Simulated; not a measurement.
Consider MgTe in the zinc blende structure (space group F-43m, No. 216).

```
CELL_PARAMETERS angstrom
      0.00000     3.25469     3.25469
      3.25469     0.00000     3.25469
      3.25469     3.25469     0.00000
ATOMIC_POSITIONS crystal
  Mg 0.00000 0.00000 0.00000
  Te 0.25000 0.25000 0.25000
```

Cartesian axes are those of the cell as printed.

Method: plane-wave PAW DFT at the PBE level (unnamed code 420 eV), without spin-orbit coupling.

It is then changed as follows: tensile biaxial strain of 0.83 % in the plane normal to [111], as in epitaxy on a mismatched substrate; the out-of-plane cell vector and the atoms relax.

Problem. What does the calculation give for the ratio −ε⊥/ε∥ after the change?

Solution. The ratio −ε⊥/ε∥ amounts to 0.78.

Problem. How does this affect the energy relative to the base?

Solution. The energy goes up by 0.9 meV/atom.

Stability against distortions was not tested.
